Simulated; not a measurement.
WCl6 (R-3, No. 148) was calculated with PBE0-D3(BJ) (plane waves, PAW).

The cell is the one relaxed with PBE-D3(BJ): a = b = 6.1246 Å, c = 16.7704 Å, α = β = 90.00°, γ = 120.00°.

Task: Predict the lattice energy.

Result: 
lattice energy: 96 kJ/mol

Spin–orbit coupling is not included.

Cost on a shared machine: about 4 core-minutes (a rough figure).
